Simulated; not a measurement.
Take PbI2 in the CdI2 type structure (space group P-3m1, No. 164) as the base.

```
CELL_PARAMETERS angstrom
      4.56033     0.00000     0.00000
     -2.28016     3.94936     0.00000
      0.00000     0.00000     7.05571
ATOMIC_POSITIONS crystal
  Pb 0.00000 0.00000 0.00000
  I  0.33333 0.66667 0.26664
  I  0.66667 0.33333 0.73336
```

Cartesian axes are those of the cell as printed.

The values are results of r2SCAN+rVV10 (PAW; 500 eV plane waves; scalar-relativistic without spin-orbit coupling), earlier PAW set, not measurements.

For the base:

- Band gap: 2.59 eV
- Hole mass: 0.61, 1.1, 1.1 mₑ (at A)

Modification: strain tensor (xx, yy, zz, yz, xz, xy) = (−1.49, −0.86, +0.20, +0.55, −0.41, −0.08) %; the atoms relax in the strained cell.

Question: What does the calculation give for the band gap after the change?

Answer: The band gap falls by 0.013 eV to 2.57 eV.

Question: How does this affect the hole mass?

Answer: The hole mass (principal values) becomes 0.52, 0.75, 1.1 mₑ (at A) (base: 0.61, 1.1, 1.1 mₑ (at A)).

Spin-orbit coupling, missing from the scalar runs, can matter with I and Pb. Masses are band curvatures over ±0.01 Å⁻¹ around the edge. No phonon test of stability was made.
